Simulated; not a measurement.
# Report: rocksalt MgO (Fm-3m), uniaxial stress along [001]

Cell and atoms are relaxed with PBEsol to each stress (compression positive); bands and masses by PBEsol, rigid bands (plane waves, PAW, scalar-relativistic). Strains are changes of length against the unloaded cell.

```yaml
crystal:
  lattice:
    - [0.00000, 2.10703, 2.10703]
    - [2.10703, 0.00000, 2.10703]
    - [2.10703, 2.10703, 0.00000]
  atoms:
    - { symbol: Mg, position: [0.00000, 0.00000, 0.00000] }
    - { symbol: O, position: [0.50000, 0.50000, 0.50000] }
```

```json
[
 {"stress (GPa)": "-3.00", "strain [001] (%)": "1.30", "strain [100] (%)": "-0.29", "gap (eV)": "4.530", "mₑ* [001]": "0.34", "mₑ* [100]": "0.35", "mₕ* [001]": "2.2", "mₕ* [100]": "2.3"},
 {"stress (GPa)": "-2.00", "strain [001] (%)": "0.84", "strain [100] (%)": "-0.19", "gap (eV)": "4.564", "mₑ* [001]": "0.34", "mₑ* [100]": "0.35", "mₕ* [001]": "2.3", "mₕ* [100]": "2.3"},
 {"stress (GPa)": "-1.00", "strain [001] (%)": "0.41", "strain [100] (%)": "-0.09", "gap (eV)": "4.592", "mₑ* [001]": "0.35", "mₑ* [100]": "0.35", "mₕ* [001]": "2.3", "mₕ* [100]": "2.3"},
 {"stress (GPa)": "0", "strain [001] (%)": "0", "strain [100] (%)": "0", "gap (eV)": "4.620", "mₑ* [001]": "0.35", "mₑ* [100]": "0.35", "mₕ* [001]": "2.3", "mₕ* [100]": "2.3"},
 {"stress (GPa)": "1.00", "strain [001] (%)": "-0.39", "strain [100] (%)": "0.09", "gap (eV)": "4.638", "mₑ* [001]": "0.35", "mₑ* [100]": "0.35", "mₕ* [001]": "2.2", "mₕ* [100]": "2.3"},
 {"stress (GPa)": "2.00", "strain [001] (%)": "-0.76", "strain [100] (%)": "0.18", "gap (eV)": "4.652", "mₑ* [001]": "0.36", "mₑ* [100]": "0.35", "mₕ* [001]": "2.2", "mₕ* [100]": "2.3"},
 {"stress (GPa)": "3.00", "strain [001] (%)": "-1.11", "strain [100] (%)": "0.27", "gap (eV)": "4.666", "mₑ* [001]": "0.36", "mₑ* [100]": "0.35", "mₕ* [001]": "2.1", "mₕ* [100]": "2.3"}
]
```

[001] is the direction of the load; [010] strains as [100]. Masses are conductivity masses at 300 K in electron masses.

From the two loads next to zero, find the Young modulus and the ratio of transverse to axial strain.

Between -1.00 and 1.00 GPa the strain along [001] changes by -0.80 % and that along [100] by 0.18 %. The modulus is 2.00/0.0080 = 250 GPa and the ratio of the strains roughly 0.22, limited by the rounding of the small transverse strains (PBEsol, atoms relaxed). Along [001] C₁₁ = E(1 − ν)/((1 + ν)(1 − 2ν)) and C₁₂ = C₁₁ν/(1 − ν), which gives C₁₁ ≈ 290 GPa. C₁₂ follows the strain ratio closely, so strains rounded to 0.01 % give it only roughly.

Is the response still linear at the largest tension?

The modulus predicts 1.20 % at -3.00 GPa; the table has 1.30 %, so the crystal is softer there.

How fast does the gap move on either side of zero load?

Under tension, (4.564 − 4.620) eV over -2.00 GPa = 28 meV/GPa, or about -6.7 eV per unit strain; under compression, (4.666 − 4.620) eV over 3.00 GPa = 15 meV/GPa, or about -4.1 eV per unit strain. The two slopes part by 13 meV/GPa; gaps are resolved to about 0.01 eV, which allows 8 meV/GPa, so they differ.

Masses are those of dilute carriers in rigid bands with one relaxation time, without polarons. Third decimals of gaps are kept for the arithmetic. Spin-orbit coupling is left out. Every relaxation keeps the rocksalt phase (space group I4/mmm under this load), so a transition, a distortion that breaks the symmetry or fracture can't show.
